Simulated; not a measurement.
Subject: the energy of one form of BN over another. The value is E(A) − E(B), in meV per atom.

A: BN (zinc blende, F-43m), 2 atoms in the cell, k-point mesh 16×16×16 on the run's own vectors.
```xyz
2
Lattice="0.0000 1.8033 1.8033 1.8033 0.0000 1.8033 1.8033 1.8033 0.0000" Properties=species:S:1:pos:R:3 pbc="T T T"
B      0.0000     0.0000     0.0000
N      0.9016     0.9016     0.9016
```

B: BN (R3m), 2 atoms in the cell; this is a cell whose start was taken from, or built on, an entry of a structure database, and that this text hasn't matched to a measured one, k-point mesh 16×16×16 on the run's own vectors.
```xyz
2
Lattice="-1.2531 2.1704 0.0000 -2.5062 0.0000 0.0000 -1.2531 0.7235 3.2982" Properties=species:S:1:pos:R:3 pbc="T T T"
B     -1.2531     0.7235     3.2952
N     -3.7592     2.1704     3.2923
```

Computed with an electronic-structure code (plane waves, PAW), the program's default PAW set, cutoff 420 eV, 500 eV for r2SCAN. The structures are at rest with PBE+D3(BJ); other levels are single points on them. HSE06 runs on coarser k-point meshes, mended by the PBE difference between the two meshes. Neutral cells; Fermi-Dirac smearing of at most 0.05 eV in the solids, energies taken to zero width. The lattices are those relaxed with PBE+D3(BJ), so at other levels the solids can be strained, which adds to the spread. A dispersion term (D3(BJ), or D4 for r2SCAN) was computed beside these levels and is taken off wherever the name lacks it. No zero-point or thermal terms.

Levels: PBE, PBE+D3(BJ), RPBE, r2SCAN, r2SCAN+D4, HSE06.

### Question
Say for each level which of the two is the more stable.

### Answer
BN (R3m) (B): PBE (65), RPBE (115), r2SCAN (58), r2SCAN+D4 (29), HSE06 (31); BN (zinc blende, F-43m) (A): PBE+D3(BJ) (-4) (values in meV/atom; within 2 meV/atom of zero counts as too close to call). The levels shown span 119 meV/atom, from PBE+D3(BJ) (-4) to RPBE (115). They disagree on the sign.

The program is a first-principles code.
